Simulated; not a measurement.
**TlCl, response to strain**

The reference is TlCl in the CsCl type structure (space group Pm-3m, No. 221; a = 3.900 Å). Axes: x, y, z lie along the cube axes.

Strains are applied to the cell and any free atomic positions relax; under biaxial strain the out-of-plane vector relaxes too.

Calculations: PBE (PAW, no spin-orbit coupling).

```tsv
biaxial strain, plane normal [001], relaxed out of plane (%)	out-of-plane strain (%)
0	0.00
0.5	-0.33
1	?
1.5	-0.94
2	-1.22
2.5	-1.49
3	-1.74
```

Q: Fit ε⊥ = −νε + γε² (strains in %) to the rows shown and predict the withheld row.

A: Least squares on the printed values gives ν = 0.67 (the biaxial Poisson response) and γ = 0.031 (largest residual 0.00 %); this predicts -0.64 %, and the run gives -0.64 %, in agreement.

No phonon test of stability was made.
